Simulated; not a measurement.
A periodic model of liquid or glassy (it is in mid-quench) Hf₁₈O₃₇H₂: The frame is taken from the quench, at a set temperature of 2392 K (mean kinetic temperature of the ramp that ends there 2596 K), run with the CHGNet potential and a short-range wall. O atoms were pushed apart under 1.9 Å during the dynamics, to hinder bonds among them. The volume is set by the preparation, not predicted. It is a model cell: composition and starting density were chosen by hand, and all elements were melted together. The stretch lasted under a few ps.

```
Hf18H2O37
1.0
    8.97223     0.00000     0.00000
    0.00000     8.97223     0.00000
    0.00000     0.00000     8.97223
Hf O H
18 37 2
Direct
  0.60351   0.47748   0.85063
  0.88237   0.36375   0.02121
  0.01699   0.77662   0.17919
  0.68230   0.83922   0.66163
  0.34919   0.82292   0.91285
  0.55353   0.16587   0.64702
  0.44535   0.60997   0.43695
  0.16627   0.89314   0.52966
  0.91757   0.55895   0.42110
  0.11584   0.09158   0.04993
  0.43491   0.98848   0.25001
  0.84723   0.13066   0.34415
  0.90161   0.21440   0.69257
  0.97225   0.74231   0.79787
  0.26440   0.48524   0.03376
  0.72400   0.99881   0.99694
  0.59619   0.33672   0.26850
  0.19571   0.28668   0.38424
  0.44773   0.36441   0.48341
  0.95794   0.95032   0.68201
  0.64808   0.91315   0.45653
  0.90992   0.31357   0.26555
  0.04614   0.74136   0.40482
  0.68191   0.41304   0.04893
  0.45578   0.31253   0.80208
  0.83714   0.66275   0.61449
  0.72933   0.09764   0.78548
  0.97612   0.53285   0.88731
  0.38489   0.83585   0.44810
  0.18717   0.76668   0.73545
  0.82960   0.89853   0.19839
  0.21592   0.93377   0.21955
  0.74495   0.83765   0.86785
  0.19559   0.68184   0.04238
  0.97575   0.39120   0.56730
  0.13643   0.32731   0.13019
  0.55985   0.60279   0.66697
  0.68044   0.52170   0.36899
  0.54499   0.75647   0.29905
  0.32541   0.12988   0.50746
  0.46160   0.91622   0.70812
  0.86720   0.14116   0.07633
  0.45887   0.63339   0.97778
  0.43018   0.50135   0.19256
  0.73149   0.22115   0.50932
  0.22945   0.51150   0.40061
  0.98086   0.91114   0.99131
  0.92414   0.56378   0.18576
  0.01683   0.20796   0.87653
  0.80989   0.38342   0.79565
  0.36277   0.20294   0.19414
  0.03694   0.07320   0.45007
  0.51817   0.90160   0.03490
  0.66145   0.10760   0.21320
  0.26838   0.06112   0.90293
  0.54905   0.65847   0.22816
  0.67392   0.87294   0.35607
```

Level of theory: PBE, scalar-relativistic without spin-orbit coupling (plane waves to 420 eV, PAW). Sampling: the zone centre alone; Fermi-Dirac width 0.1 eV; no spin polarisation.

Question: What static pressure (without the ions' kinetic part) does the frame have on this sampling and cutoff?

Answer: -1.15 GPa

Question: Give the DFT forces beside those of the CHGNet potential, and the mean absolute difference of the components.

Answer: 
| atom | Fx | Fy | Fz | Fx CHGNet | Fy CHGNet | Fz CHGNet |
|---|---|---|---|---|---|---|
| Hf1 | -2.12 | 0.97 | -2.41 | -2.29 | 0.98 | -2.43 |
| Hf2 | 6.17 | 1.51 | 0.33 | 5.93 | 0.93 | 0.35 |
| Hf3 | -0.91 | -0.79 | -0.53 | -1.03 | -0.38 | -0.79 |
| Hf4 | -1.79 | -2.31 | -1.03 | -1.85 | -2.53 | -1.04 |
| Hf5 | 0.48 | 1.55 | -2.31 | 0.56 | 1.27 | -2.21 |
| Hf6 | -5.53 | 1.24 | -0.68 | -5.34 | 0.89 | -0.42 |
| Hf7 | -0.15 | -1.95 | 1.25 | 0.21 | -2.07 | 1.35 |
| Hf8 | 1.56 | 1.35 | 0.39 | 1.37 | 1.20 | 0.59 |
| Hf9 | -1.99 | -3.31 | 1.08 | -1.97 | -3.18 | 1.34 |
| Hf10 | 1.16 | 1.00 | -1.86 | 0.50 | 1.05 | -2.03 |
| Hf11 | 0.05 | -1.19 | 1.24 | 0.49 | -1.53 | 1.12 |
| Hf12 | 0.54 | -4.27 | -1.66 | 0.69 | -3.59 | -1.73 |
| Hf13 | 3.26 | -0.16 | -0.59 | 3.14 | -0.20 | -0.25 |
| Hf14 | -0.02 | -0.40 | 0.71 | -0.51 | -0.06 | 0.62 |
| Hf15 | 2.51 | -1.05 | 1.34 | 2.72 | -1.20 | 1.26 |
| Hf16 | 0.36 | -0.01 | 3.36 | 0.36 | 0.28 | 2.92 |
| Hf17 | -3.22 | 2.90 | 0.57 | -2.89 | 2.64 | 0.27 |
| Hf18 | 3.37 | 1.23 | 0.59 | 2.56 | 0.92 | 0.39 |
| O19 | 1.64 | -0.76 | -1.58 | 1.67 | -0.71 | -1.81 |
| O20 | -0.14 | -0.69 | -0.86 | 0.06 | -1.11 | -1.02 |
| O21 | 1.53 | 2.71 | 0.46 | 2.11 | 3.24 | 0.84 |
| O22 | -0.66 | 1.62 | 1.81 | -0.69 | 1.21 | 2.06 |
| O23 | 0.53 | 1.76 | 0.36 | 0.61 | 1.63 | 0.32 |
| O24 | -3.18 | -0.39 | 2.41 | -3.14 | -0.53 | 2.54 |
| O25 | 2.17 | 0.25 | -0.12 | 2.45 | 0.05 | -0.22 |
| O26 | 0.65 | 1.60 | 0.68 | 0.86 | 2.01 | 0.52 |
| O27 | -2.71 | 0.01 | -0.83 | -2.88 | 0.52 | -0.85 |
| O28 | 1.90 | 2.38 | 1.04 | 2.00 | 2.42 | 1.17 |
| O29 | -4.85 | 0.23 | 1.60 | -4.91 | 0.35 | 1.03 |
| O30 | 0.25 | 0.23 | -0.74 | 0.04 | 0.17 | -0.73 |
| O31 | 0.35 | -0.84 | 1.98 | 0.55 | -1.03 | 1.86 |
| O32 | -1.05 | 0.19 | -1.04 | -0.86 | 0.01 | -0.84 |
| O33 | 1.34 | -5.02 | -0.77 | 1.29 | -4.55 | -0.90 |
| O34 | -1.21 | 2.19 | 0.24 | -1.75 | 2.22 | 0.31 |
| O35 | 1.54 | -0.59 | -1.98 | 1.90 | -0.61 | -2.88 |
| O36 | -0.18 | -0.16 | -0.40 | 0.18 | -0.03 | -0.28 |
| O37 | -0.34 | 1.78 | -0.81 | -0.32 | 1.70 | -0.44 |
| O38 | 0.40 | -1.01 | 0.19 | 0.30 | -1.28 | 0.00 |
| O39 | 0.84 | -3.81 | -5.11 | 0.29 | -3.82 | -5.30 |
| O40 | -0.80 | -1.46 | -0.29 | -0.61 | -0.93 | -0.68 |
| O41 | 2.22 | 0.70 | 1.18 | 2.34 | 0.62 | 1.30 |
| O42 | 2.03 | 1.54 | 0.38 | 2.17 | 1.96 | 0.07 |
| O43 | 0.07 | -1.44 | -3.64 | 0.43 | -1.35 | -3.75 |
| O44 | -0.07 | -1.77 | 1.38 | -0.10 | -2.04 | 1.61 |
| O45 | -1.39 | -0.41 | 0.63 | -1.44 | -0.51 | 0.89 |
| O46 | -1.16 | -0.82 | 0.17 | -1.07 | -0.68 | 0.10 |
| O47 | 2.14 | -1.68 | -1.46 | 2.41 | -1.80 | -1.16 |
| O48 | 1.03 | 2.47 | 0.22 | 1.15 | 2.75 | 0.14 |
| O49 | 0.87 | 0.93 | -0.65 | 0.61 | 0.89 | -0.29 |
| O50 | -4.39 | -0.47 | -0.13 | -4.67 | -0.75 | 0.36 |
| O51 | 1.02 | -0.99 | 1.89 | 1.04 | -0.87 | 1.81 |
| O52 | 0.51 | 1.44 | -0.92 | 0.70 | 1.17 | -0.99 |
| O53 | -0.92 | 2.16 | 1.96 | -1.03 | 2.55 | 2.20 |
| O54 | -4.47 | 1.40 | 1.42 | -4.73 | 1.58 | 1.44 |
| O55 | -0.23 | -2.14 | 1.29 | -0.19 | -2.38 | 1.74 |
| H56 | 0.58 | 2.94 | 0.11 | 0.27 | 2.94 | 0.34 |
| H57 | 0.43 | -0.40 | 0.15 | 0.30 | -0.43 | 0.17 |
(forces in eV/Å)
Mean absolute difference 0.211 eV/Å against an r.m.s. DFT component of 1.80 eV/Å.
